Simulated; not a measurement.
ZrS2 on PtSe2 (PtSe2 octahedral (1T); ZrS2 octahedral (1T); facing atoms over hollows or bridges; layers strained to one cell), space group P3m1.

The geometry comes from a PBE+D3(BJ) relaxation.

```
CELL_PARAMETERS angstrom
      3.70673     0.00000     0.00000
     -1.85337     3.21013     0.00000
      0.00000     0.00000    26.62000
ATOMIC_POSITIONS crystal
  Se 0.66667 0.33333 0.34426
  Pt 0.00000 0.00000 0.39411
  Se 0.33333 0.66667 0.44335
  S  0.66667 0.33333 0.54700
  Zr 0.00000 0.00000 0.60093
  S  0.33333 0.66667 0.65456
```

The numbers are results of PBE+D3(BJ) with spin-orbit coupling (plane waves to 420 eV, PAW), not measurements. PBE gaps are too small against experiment. Its k-point mesh 9×9×1, Fermi–Dirac width 0.01 eV. A dipole correction is on.

### Question
List the levels next to the gap at Γ, from the highest valence level anywhere on the k-point mesh (the table ends after a fixed count of bands, which can cut a degenerate set).

### Answer
```
band  E − E_v (eV)
----  ------------
v8          -1.064
v7          -1.064
v6          -0.693
v5          -0.693
v4          -0.270
v3          -0.270
v2          -0.072
v1          -0.072
c1           0.651
c2           0.651
c3           0.656
c4           0.656
c5           1.701
c6           1.701
c7           2.672
c8           2.672
```
